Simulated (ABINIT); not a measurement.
Worked example: self-consistent single point of ScCl3 (R-3, 8 atoms in the cell) in ABINIT.

Computed with PBEsol, PAW (JTH v2.0 PBE PAW, files made for PBE) (plane waves; ABINIT 10.0.3).

The change in words: lattice scaled by 0.98. Reference geometry:
```yaml
crystal:
  lattice:
    - [3.20436, 1.85004, 6.08369]
    - [-3.20436, 1.85004, 6.08369]
    - [0.00000, -3.70008, 6.08369]
  atoms:
    - { symbol: Sc, position: [0.33332, 0.33332, 0.33332] }
    - { symbol: Sc, position: [0.66668, 0.66668, 0.66668] }
    - { symbol: Cl, position: [0.71815, 0.43702, 0.07745] }
    - { symbol: Cl, position: [0.28185, 0.56298, 0.92255] }
    - { symbol: Cl, position: [0.07745, 0.71815, 0.43702] }
    - { symbol: Cl, position: [0.92255, 0.28185, 0.56298] }
    - { symbol: Cl, position: [0.43702, 0.07745, 0.71815] }
    - { symbol: Cl, position: [0.56298, 0.92255, 0.28185] }
```

Reference input (self-consistent single point, DFT, PBEsol, plane waves, PAW (JTH v2.0 PBE PAW, files made for PBE)): pseudos = [Sc.GGA_PBE-JTH.xml, Cl.GGA_PBE-JTH.xml]; ecut = 816 eV; pawecutdg = 1633 eV; pawxcdev = 0; ixc = -116133; occopt = 3; tsmear = 0.00073499 Ha; ngkpt = 4 4 4; nshiftk = 1; shiftk = 0 0 0; potentials = JTH v2.0 PBE PAW; nband = 41. This run's input differs from it in these lines:

```diff
@@ -5,5 +5,5 @@
 rprim
-         6.0553626270    3.4960652427   11.4965079271
-        -6.0553626270    3.4960652427   11.4965079271
-         0.0000000000   -6.9921304855   11.4965079271
+         5.9342551707    3.4261438202   11.2665773906
+        -5.9342551707    3.4261438202   11.2665773906
+         0.0000000000   -6.8522876405   11.2665773906
 natom 8
@@ -13,10 +13,10 @@
 xcart
-         0.0000000000   -0.0000000000    6.0834466524
-         0.0000000000   -0.0000000000   12.1676233476
-         0.9008417004    1.8505375646    7.4988779678
-        -0.9008417004   -1.8505375646   10.7521920322
-        -2.0530333918   -0.1451169850    7.4988779678
-         2.0530333918    0.1451169850   10.7521920322
-         1.1521916914   -1.7054205796    7.4988779678
-        -1.1521916914    1.7054205796   10.7521920322
+         0.0000000000   -0.0000000000    5.9617775194
+         0.0000000000   -0.0000000000   11.9242704806
+         0.8828248360    1.8135267510    7.3489001619
+        -0.8828248360   -1.8135267510   10.5371478381
+        -2.0119726548   -0.1422146404    7.3489001619
+         2.0119726548    0.1422146404   10.5371478381
+         1.1291478188   -1.6713121106    7.3489001619
+        -1.1291478188    1.6713121106   10.5371478381
       Angstrom
```

Output, abridged:

```
--- !BeginCycle
solver: {iscf: 17, nstep: 100, nline: 4, wfoptalg: 10, }
tolerances: {toldfe: 1.00E-09, }
...

     iter   Etot(hartree)      deltaE(h)  residm     nres2
 ETOT  1  -178.42149062506    -1.784E+02 2.599E+00 6.517E+02
 ETOT  2  -186.70456609169    -8.283E+00 5.811E-01 7.759E+02
 ETOT  3  -185.81303611676     8.915E-01 7.249E-02 3.049E+02
 ETOT  4  -185.44149167237     3.715E-01 7.946E-02 1.316E+02
 ETOT  5  -185.32589249098     1.156E-01 3.295E-02 8.416E+01
   [... 16 lines left out ...]
 ETOT 22  -185.12785490989     4.576E-09 6.202E-05 1.499E-06
 ETOT 23  -185.12785490732     2.570E-09 5.285E-05 1.680E-07
 ETOT 24  -185.12785490809    -7.634E-10 5.372E-05 7.144E-08
 ETOT 25  -185.12785490840    -3.112E-10 4.477E-05 1.390E-08
 At SCF step   25, etot is converged :
  for the second time, diff in etot=  3.112E-10 < toldfe=  1.000E-09

 Cartesian components of stress tensor (hartree/bohr^3)
  sigma(1 1)= -6.75724268E-05  sigma(3 2)=  5.77315973E-15
  sigma(2 2)= -6.75724267E-05  sigma(3 1)=  0.00000000E+00
  sigma(3 3)= -7.32782320E-05  sigma(2 1)=  0.00000000E+00

 ----iterations are completed or convergence reached----

 reduced coordinates (array xred) for    8 atoms
       0.333320001463      0.333320001463      0.333320001455
       0.666680002916      0.666680002916      0.666680002909
       0.718150003138      0.437020001916      0.077450000335
       0.281850001241      0.562980002463      0.922550004030
       0.077450000342      0.718150003138      0.437020001909
       0.922550004037      0.281850001241      0.562980002456
   [... lines left out ...]
 Fermi (or HOMO) energy (hartree) =   0.08658   Average Vxc (hartree)=  -0.31656
 Fermi (or HOMO) energy (eV) =   2.35599   Average Vxc (eV)=  -8.61403
   [... lines left out ...]
'-kT*entropy'       :  2.00703821337294E-15
total_energy        : -1.85127843708785E+02
total_energy_eV     : -5.03758481833383E+03
...

-Cartesian components of stress tensor (GPa)         [Pressure=  2.0440E+00 GPa]
- sigma(1 1)= -1.98804910E+00  sigma(3 2)=  1.69852195E-10
- sigma(2 2)= -1.98804910E+00  sigma(3 1)=  0.00000000E+00
- sigma(3 3)= -2.15591966E+00  sigma(2 1)=  0.00000000E+00

 Calculation completed.
```

The run converged in 25 iterations. Against the reference run the free energy goes up by 3.9 meV/atom, the pressure goes from -1.11 to 2.04 GPa, the largest force goes from 0.224 to 0.314 eV/Å and the gap on the mesh goes from 3.727 to 3.827 eV.

The starting cell comes from a database of computed structures (which also holds hypothetical and non-ambient phases and stackings), without a prior relaxation at this level. For this run, on top of that: lattice scaled by 0.98. The potentials were made for another functional than the one used.

Cost on one core of a shared machine: roughly 8 min.
